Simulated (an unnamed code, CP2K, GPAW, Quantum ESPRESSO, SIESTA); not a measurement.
## One structure in several programs: SrMg3 (I4/mmm, 4 atoms in the cell)

Self-consistent single point.

```xyz
4
Lattice="-2.8165 2.8165 3.6820 2.8165 -2.8165 3.6820 2.8165 2.8165 -3.6820" Properties=species:S:1:pos:R:3 pbc="T T T"
Sr     0.0000     0.0000     0.0000
Mg     0.0000     0.0000     3.6820
Mg     2.8165     0.0000     1.8410
Mg     0.0000     2.8165     1.8410
```

Shared settings, as the unnamed code writes them: kpoints.mp_grid.grid = 7 7 7; scf.occupations.method = gaussian; scf.occupations.width = 0.2 eV. Potentials and cutoffs stand in the table.

```
code                                                                                                                                      model  pressure (GPa)        cutoff
----------------  -----------------------------------------------------------------------------------------------------------------------------  --------------  ------------
GPAW                                                                                      PBEsol, GPAW PAW datasets PBEsol (made by gpaw-setup)           -1.22        800 eV
SIESTA            GGA PBEsol, numerical atomic orbitals DZP, PseudoDojo PBEsol standard norm-conserving potentials (rewritten from UPF to PSML)            2.35   grid 400 Ry
CP2K                                                                 PBEsol, GPW, DZVP-MOLOPT-SR-GTH basis, GTH-PBE potentials (GTH_POTENTIALS)           -0.52  grid 1000 Ry
unnamed                                                                                                         PBEsol, PAW files made with PBE           -1.31       default
Quantum ESPRESSO                                                                           PBEsol, SSSP 1.1.2 efficiency (PBE) pseudopotentials           -1.32         40 Ry
```

The spread over the programs that give each value: pressure within 3.67 GPa.

SIESTA and CP2K use small atom-centred bases, whose incompleteness enters pressures, forces and empty levels differently from a plane-wave cutoff. The unnamed code's pressure is given at a fixed set of plane waves, as the other plane-wave codes print theirs. In the pressure, SIESTA (by 3.66) lies more than 1 GPa from the median of the plane-wave programs.

The starting cell comes from a database of computed structures (which also holds hypothetical and non-ambient phases and stackings), without a prior relaxation at this level. Its lattice was rescaled by a random factor within 2.5 % of one.

Left out of this page: Elk and FLEUR (not drawn, or without a comparable value).

Keys are those of the unnamed code.
